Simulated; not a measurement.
Given:

```xyz
6
Lattice="3.0587 0.0000 0.0000 -1.5293 2.6489 0.0000 0.0000 0.0000 11.5605" Properties=species:S:1:pos:R:3 pbc="T T T"
W      1.5293     0.8830     2.8901
W      0.0000     1.7659     8.6703
S      1.5293     0.8830    10.2580
S      0.0000     1.7659     4.4778
S      0.0000     1.7659     1.3024
S      1.5293     0.8830     7.0827
```

No spin polarisation.

Computed with an electronic-structure code, PBEsol-D3(BJ), PAW, cutoff 420 eV, spin-orbit coupling left out. Settings: 12×12×3 k-points, 0.05 eV Fermi–Dirac smearing.

Question: Predict the space group, pressure, gap character and band gap.

Answer: The space group is P6_3/mmc (No. 194), the pressure (mean of the normal stresses, compression positive) is 5.73 GPa and the gap character is indirect, Γ → K–Γ (44 % along). The band gap is 0.48 eV.

Spin-orbit coupling, missing from the scalar runs, can matter with W. The cells carry an imposed strain or load. No phonon test of stability was made. The cell was made from WS₂ (space group P6_3/mmc, No. 194; layered, stacked along the Cartesian z axis) by this change: isotropic strain −1.80 %.
